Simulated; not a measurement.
KNbO3 (Pm-3m), r2SCAN with spin-orbit coupling, rigid bands: N_c = 3.08e19 cm⁻³ at 300 K and an electron conductivity mass of 0.496 mₑ.

Problem. For 1e17 electrons per cm³ at 300 K, place the Fermi level, estimate the Seebeck coefficient of a parabolic band with constant τ, and give mobility and conductivity for τ = 10 fs.

Solution. The level lies k_BT ln(N_c/n) = 0.148 eV below the conduction-band minimum. S ≈ −(k_B/e)[ln(N_c/n) + 5/2] = -709 μV/K, against -751 μV/K from the full bands (mean over directions). μ = eτ/m = 35.5 cm²/(V·s) and σ = neμ = 0.568 S/cm. τ is assumed, not computed.

Band transport and this doping are assumed; polarons and phonon drag are left out.

KNbO3 (Pm-3m): a high-temperature phase held by its symmetry.
